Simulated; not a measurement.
PBE against r2SCAN: LiTaO3, pressure 10 GPa

Take LiTaO$_{3}$ (space group R3c, No. 161; a = 5.192 Å, c = 13.922 Å (hexagonal axes)) as the base.

(Cell as relaxed with PBE.)

Levels (PAW): PBE (420 eV, no spin-orbit coupling); r2SCAN (500 eV, scalar-relativistic without spin-orbit coupling).

Each level relaxes its own structure.

```json
[
 {"base": "volume per atom", "PBE": "10.83 Å³", "r2SCAN": "10.51 Å³"},
 {"base": "lattice parameter a", "PBE": "5.192 Å", "r2SCAN": "5.137 Å"}
]
```

One thing is altered: a hydrostatic pressure of 10 GPa.

| quantity | PBE | r2SCAN |
|---|---|---|
| shortest interatomic distance | 1.911 Å | (withheld) |
| c/a ratio | 2.705 | (withheld) |

Question: What does r2SCAN give?

Answer: 
- shortest interatomic distance, r2SCAN: 1.899 Å
- c/a ratio, r2SCAN: 2.710

PBE's shortest interatomic distance lies 0.012 Å above r2SCAN's (0.6 %); PBE's c/a ratio lies 0.005 below r2SCAN's. Neither level is exact; r2SCAN is the comparison here, not a measurement.

Load acts through the strain it causes; cell and atoms are relaxed under it. Whether these cells are dynamically stable was not tested. No other phases were tried under pressure.
